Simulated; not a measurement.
DFT, HSE06, plane waves, the program's default PAW files: diamond-structure Si with a vacancy, atoms displaced (Si63), unrelaxed at the host's lattice constant, 63 atoms. Basis and mesh were picked for this test and aren't claimed converged.

```
Item                                                        Value
-----------------------------  ----------------------------------
cell                           10.86, 10.86, 10.86 Å; 90, 90, 90°
distance to the nearest atom                       2.25 to 2.36 Å
task                                                 single point
k mesh                                                      1×1×1
hamiltonian.xc                                              hse06
kind of files                                                 paw
scf.occupations.method                                   gaussian
scf.occupations.width                                     0.05 eV
memory maximum (--max-ram)                                 200GiB
accuracy                                         medium (default)
basis.precision                                    auto (default)
basis.xc_grid                        2 in the first run (default)
scf.eigensolver.kind                               auto (default)
scf.mixing.algorithm                               auto (default)
scf.mixing.preconditioner                          auto (default)
scf.convergence.dr2_threshold                     1e-07 (default)
scf.lower_state_search                            light (default)
k-points after symmetry                                         1
bands at the start                                            189
electrons                                                     252
plane waves at Γ                                            25173
cutoff (eV)                                                   420
FFT grid                                                 75×75×75
symmetry operations                                             1
```

It runs on a single node (Arm Neoverse V2, 96 cores on 1 socket, no SMT, 1 L3 cache group).

Times are wall-clock medians of two to five runs, from launch to exit, with nothing else on the machine. Processes are pinned to neighbouring cores unless said otherwise. Build: release build for Arm (Neoverse V2), one process with threads. Other compilers and libraries give other times. Scratch files lie in a memory file system. The time of a restarted run leaves out the earlier run that it starts from.

First run (88 threads, output.forces = true, scf.exx.build = auto (default), scf.exx.ecutfock_ratio = not set, checkpoint.read = not set, earlier_run = none (default), output.stress = false (default)):

```
── phase timings ───────────────────────
phase                  total
diag                  6.996s
ace_build             2.705s
published_bands       0.727s
potential             0.555s
density               0.546s
mixing                0.186s
xc_out                0.085s
forces                0.082s
complement_search     0.029s
energy                0.025s
paw_out               0.018s
fermi                 0.003s
energy_assemble       0.003s
exx_invariance        0.000s
hubbard               0.000s
work_function         0.000s
efg                   0.000s
charged_cell          0.000s
Σ                    11.961s
```

Second run:

```
── phase timings ───────────────────────
phase                  total
diag                  5.010s
ace_build             1.853s
published_bands       0.716s
density               0.379s
potential             0.370s
mixing                0.142s
complement_search     0.029s
energy                0.014s
xc_out                0.008s
paw_out               0.005s
energy_assemble       0.003s
fermi                 0.002s
exx_invariance        0.000s
hubbard               0.000s
work_function         0.000s
efg                   0.000s
charged_cell          0.000s
Σ                     8.532s
```

Task: Both blocks come from the same system on the same machine. Which change was made from the first run to the second?
A. output.stress = true
B. output.forces = false
C. scf.exx.build = pair_densities, scf.exx.ecutfock_ratio = 1
D. checkpoint.read = first.ck, earlier_run = first_atom_moved_ang=0 orbitals_saved=false hamiltonian.xc=pbe

Result: B, output.forces = false. The largest move is in set-up and steps outside the phases, and the second run has no forces phase. What the program resolved moves too: level of the exchange-correlation grid from 2 to 1. The other changes gave 24 s (scf.exx.build = pair_densities, scf.exx.ecutfock_ratio = 1), 19 s (checkpoint.read = first.ck, earlier_run = first_atom_moved_ang=0 orbitals_saved=false hamiltonian.xc=pbe), 22 s (output.stress = true), against 12 s here and 19 s at first.

Keys are those of the program.
